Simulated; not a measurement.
Defect: interstitial Zn in zinc-blende ZnTe, charge state +2. The step: one Zn atom jumps by itself; the atom moves 4.35 Å along (-0.50, -0.50, 0.00) of the unit cell; the moving atom starts with neighbours 4 Te at 2.71; 3 Zn at 3.17, 3 Zn at 3.20 Å and ends with 4 Te at 2.71; 2 Zn at 3.17, Zn at 3.19, Zn at 3.19, 2 Zn at 3.20 Å. A PBE band (plane-wave PAW, one k-point at (0.250, 0.250, 0.250), 64 host sites, 65 SCF runs with any check of the saddle's order, static, no finite-size correction) gives a forward barrier of 0.39 eV. The saddle point's order was not checked, and it lies on a symmetry element of the cell, where a band can be held. The charge state is imposed; whether it is stable for some Fermi level was not computed. Sites that were not tried may lie lower.

Single points at the band's start and saddle point can refine it. Rough cost of one point, in units of the band's mean SCF on the same machine:

```tsv
Level	Cost of one point
PBE, a 2×2×2 k-point mesh shifted by half a step	about 5
r2SCAN at 500 eV, one k-point at (0.250, 0.250, 0.250)	about 2
```

Task: Which of these move the barrier by more than 0.1 eV, and how far does each move it?

Result: PBE, a 2×2×2 k-point mesh shifted by half a step: 0.00 eV; r2SCAN at 500 eV, one k-point at (0.250, 0.250, 0.250): +0.12 eV. Each functional is compared with PBE at the same k-points.

The program is a code for electronic structure.
